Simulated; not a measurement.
AlP under load (space group I-4m2), PBEsol with spin-orbit coupling, rigid bands run with an electronic-structure code. Condition of this run: biaxial stress xx = yy = 1 GPa (compression positive) (the target of the relaxation). Band gap 1.37 eV, N_c = 1.19e19 cm⁻³ and N_v = 3.29e19 cm⁻³ at 300 K, conductivity masses along y (a = (0.00, 2.71, 2.76) Å; b = (2.71, 0.00, 2.76) Å; c = (2.71, 2.71, 0.00) Å) of 0.384 mₑ (electrons) and 0.591 mₑ (holes). Take k_BT = 0.02585 eV.

Problem. Find the intrinsic carrier density and the intrinsic Fermi level.

Solution. n_i = √(N_c N_v) exp(−E_g/2k_BT) = 6.5e7 cm⁻³, with the gap unrounded (1.367 eV). The level lies (k_BT/2) ln(N_v/N_c) = 13 meV from mid-gap (positive towards the conduction band). Each 0.1 eV added to the gap lowers n_i by a factor of 6.9.

Problem. A film of it is 2 nm thick, with its normal along the direction named. Estimate the confinement energies in an infinite well.

Solution. ħ²π²/(2m t²) = 0.376 eV·nm²/(m/mₑ × t²) gives 245 meV for electrons and 159 meV for holes, so the gap would widen to about 1.77 eV. Finite barriers and nonparabolic bands lower this, and with several valleys or bands the heaviest mass along the normal sets the lowest level, not this average.

Problem. What built-in voltage has an abrupt junction with N_A = 1e16 and N_D = 1e18 cm⁻³, all dopants ionised?

Solution. V_bi = E_g/e − (k_BT/e) ln(N_c N_v/(N_A N_D)) = 1.37 − 0.02585 × 10.58 = 1.10 V, for the computed gap.

Rigid bands with the computed gap, which PBEsol makes too small, so for real AlP this n_i is far too high and the built-in voltage too low; masses take one relaxation time for all states.
